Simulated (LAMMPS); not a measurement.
Atomistic model of a symmetric tilt boundary about [001] in Al (fcc), boundary plane (320) of one grain on (3-20) of the other.

Model: classical force field (static), pair style meam, file AlSiMgCuFe.meam, run in LAMMPS.

Starting crystal:

```
Al
1.0
    4.05000     0.00000     0.00000
    0.00000     4.05000     0.00000
    0.00000     0.00000     4.05000
Al
4
Direct
  0.00000   0.00000   0.00000
  0.00000   0.50000   0.50000
  0.50000   0.00000   0.50000
  0.50000   0.50000   0.00000
```

### Question
What does the simulation give for the largest excess energy of an atom, the excess volume?

### Answer
largest excess energy of an atom: 0.15 eV; excess volume: 0.28 Å.
